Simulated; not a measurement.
As: alloy series

Base system: As in the A7 type structure (space group R-3m, No. 166; layered).

```xyz
2
Lattice="1.8920 1.0924 3.3688 -1.8920 1.0924 3.3688 0.0000 -2.1847 3.3688" Properties=species:S:1:pos:R:3 pbc="T T T"
As     0.0000     0.0000     2.3277
As     0.0000     0.0000     7.7788
```

The other end (x = 1) is Bi (space group R-3m, No. 166): 34.58 Å³/atom, gap zero.

Bi replaces a fraction x of As; each row is one arrangement (x, atoms in the cell, starting space group or random), fully relaxed.

All numbers come from plane-wave PAW DFT at the PBE-D3(BJ) level (unnamed code 420 eV), no spin-orbit coupling, earlier PAW set.

Notes on the quantities. mixing energy: to 0.01 eV only: unlike meshes or grids.

| change | mixing energy | shortest interatomic distance |
|---|---|---|
| base | – | 2.535 Å |
| x(Bi) = 0.25, 8 atoms, P2/m | +0.03 eV/atom | 2.510 Å |
| x(Bi) = 0.625, 8 atoms, P1 | 0.00 eV/atom | 2.832 Å |
| x(Bi) = 0.75, 8 atoms, R3m | +0.01 eV/atom | 2.864 Å |
| x(Bi) = 0.75, 8 atoms, P-1 | +0.05 eV/atom | 2.525 Å |

These are small ordered cells, not random alloys; other orderings at the same x differ. Spin-orbit coupling, missing from the scalar runs, can matter with Bi. No phonon test of stability was made. All final runs are without spin polarisation. The zero or small gap of BiAs3, Bi5As3 and Bi3As can change with the level of theory.
